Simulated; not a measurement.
Base system: GaN in the rock salt structure (space group Fm-3m, No. 225; a = 4.219 Å; a model cell).

Now apply this change: a hydrostatic pressure of 0.7 GPa.

Levels (PAW): PBEsol (420 eV, no SOC); HSE06 (420 eV, no spin-orbit coupling).

The geometry is relaxed with PBEsol.

```
Property          Result
---------------  -------
PBEsol band gap  0.56 eV
```

Predict the band gap from HSE06.

The band gap grows by 1.35 eV (0.56 eV → 1.91 eV).

Single points use the geometry relaxed with PBEsol. HSE06 gaps are upper bounds (no full band path). Load acts through the strain it causes; cell and atoms are relaxed under it. No phonon test of stability was made. The base started in Pnma and relaxed to Fm-3m at this level. This is not the structure that GaN has at room temperature and ambient pressure.
